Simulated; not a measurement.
For zinc-blende PbS (model structure), PBE (PAW) gives:

- lattice constant a = 6.647 Å
- enthalpy of formation = -0.368 eV/atom

**Question.** What does r²SCAN (plane waves, PAW) give for the same quantities?

**Answer.** 
- lattice constant a: 6.602 Å (shrinks by 0.7 %)
- formation enthalpy: -0.415 eV/atom (moves by -0.047 eV/atom)

Changes are worked out from the printed values.

Unless a cell is named, each level is at its own relaxed cell (PBE 36.70, r²SCAN 35.97 Å³/atom).

Levels without +SOC leave out spin–orbit coupling, which shifts energies and cells of such heavy elements.

The program's density-functional and Hartree–Fock values are scalar-relativistic unless marked +SOC, with PAW data made under PBE.

A model structure was made by putting elements into a prototype or built by hand; it is no filed structure, need not be a known phase, and can be a saddle point held by its symmetry.
